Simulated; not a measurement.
The slab is beta-cristobalite SiO2(100) with geminal silanols, 2x2 cell, lowest Si atoms H-capped and held; cell 10.3 x 10.3 Å; in-plane lattice constant set by hand; about 5 Å thick over the host's atoms, 20 atoms held. Method: PBE-D3(BJ) (plane waves to 420 eV, PAW). k mesh 1 x 1 x 1. The slab states were run without spin polarisation. No spin-orbit coupling. No Hubbard U. A thicker slab, a larger cell or a denser mesh can move such energies by a tenth of an eV or more. All energies are electronic energies at 0 K, without vibrations. Each state was relaxed from one prepared geometry.

End state of this step: SiH4 reduces the fragment of WF6: H goes to W and F to Si. Atoms near the product:

| atom | x (Å) | y (Å) | z (Å) |
|---|---|---|---|
| Si(2) | 5.300 | 0.381 | 5.763 |
| Si(3) | 5.257 | 5.531 | 5.712 |
| O(16) | 5.727 | 1.683 | 4.873 |
| O(18) | 4.874 | 4.272 | 4.775 |
| O(44) | 4.126 | 0.728 | 6.816 |
| H(45) | 3.179 | 0.477 | 6.660 |
| O(46) | 6.683 | 0.008 | 6.595 |
| H(47) | 6.547 | -0.560 | 7.369 |
| O(48) | 6.500 | 5.170 | 6.718 |
| H(49) | 6.327 | 4.416 | 7.320 |
| O(50) | 3.895 | 5.840 | 6.607 |
| W(a0) | 2.556 | 6.197 | 7.837 |
| F(a2) | 5.517 | 3.046 | 8.152 |
| F(a3) | 3.117 | 4.910 | 9.132 |
| F(a5) | 3.693 | 7.481 | 8.622 |
| F(a6) | 1.242 | 6.706 | 9.071 |
| Si(e0) | 4.843 | 2.203 | 9.391 |
| H(e1) | 2.051 | 7.655 | 7.007 |
| H(e2) | 5.164 | 2.981 | 10.618 |
| H(e3) | 3.382 | 2.095 | 9.175 |
| H(e4) | 5.517 | 0.878 | 9.425 |

What energy does it take to move SiH3F into the gas, one a cell, with the surface relaxed behind it, and what are its closest contacts before it leaves?

0.52 eV. Its closest contacts to the rest of the cell: F(a2)...H(49) 1.80 Å, H(e4)...H(47) 2.71 Å, F(a2)...O(48) 2.74 Å.

The cristobalite slab is an idealised model of a hydroxylated silica surface, not a relaxed bulk phase.
